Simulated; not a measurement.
```
CuSrFTe
1.0
    4.19714     0.00000     0.00000
    0.00000     4.19714     0.00000
    0.00000     0.00000     9.06462
Sr Cu Te F
2 2 2 2
Cartesian
  0.00000   2.09857   7.72520
  2.09857   0.00000   1.33943
  2.09857   2.09857   4.53231
  0.00000   0.00000   4.53231
  0.00000   2.09857   2.95034
  2.09857   0.00000   6.11429
  2.09857   2.09857   0.00000
  0.00000   0.00000   0.00000
```

The cell is a database entry relaxed within its symmetry; it need not be the phase found at ambient conditions. The crystal is centrosymmetric (P4/nmm). Dynamical quadrupoles are not included.

Question: Is this relaxed cell dynamically stable according to harmonic phonons (finite displacements on a 4×4×2 mesh, DFT at the PBEsol level, k mesh 8×8×2)? If not, where is the strongest instability?

Answer: No. The softest mode is 30i cm⁻¹ at q = (0.000, 0.000, -0.500) in fractions of the reciprocal vectors of this cell, and 1 of the 32 wave vectors of the mesh carry a mode beyond 15i cm⁻¹.
